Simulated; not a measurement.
# Mg2Ge: pressure series

Base system: Mg2Ge in the anti-fluorite structure (space group Fm-3m, No. 225).

```yaml
crystal:
  lattice:
    - [0.00000, 3.21059, 3.21059]
    - [3.21059, 0.00000, 3.21059]
    - [3.21059, 3.21059, 0.00000]
  atoms:
    - { symbol: Ge, position: [0.00000, 0.00000, 0.00000] }
    - { symbol: Mg, position: [0.25000, 0.25000, 0.25000] }
    - { symbol: Mg, position: [0.75000, 0.75000, 0.75000] }
```

Cell and atoms are relaxed at each pressure.

Computed with Kohn–Sham DFT with the PBE functional, run with PAW and 420 eV plane waves, no spin-orbit coupling.

| P (GPa) | V (Å³/atom) |
|---|---|
| -2.00 | 23.061 |
| -1.00 | 22.535 |
| 0.30 | 21.933 |
| 0.70 | 21.764 |
| 1.50 | 21.446 |
| 3.00 | 20.904 |
| 5.00 | 20.276 |

### Question
Fit a third-order Birch–Murnaghan equation of state.

### Answer
Least squares on P(V) = (3B₀/2)[(V₀/V)^(7/3) − (V₀/V)^(5/3)]·[1 + (3/4)(B₀′ − 4)((V₀/V)^(2/3) − 1)] gives V₀ = 22.06 Å³/atom, B₀ = 50 GPa and B₀′ = 4.1.

Between the base and pressure 5 GPa the gap moves from 0.17 eV to 0.09 eV, a mean slope of -16 meV/GPa.

Load acts through the strain it causes; cell and atoms are relaxed under it. Whether these cells are dynamically stable was not tested. Competing high-pressure phases were not computed. The zero or small gap of Mg2Ge can change with the level of theory.
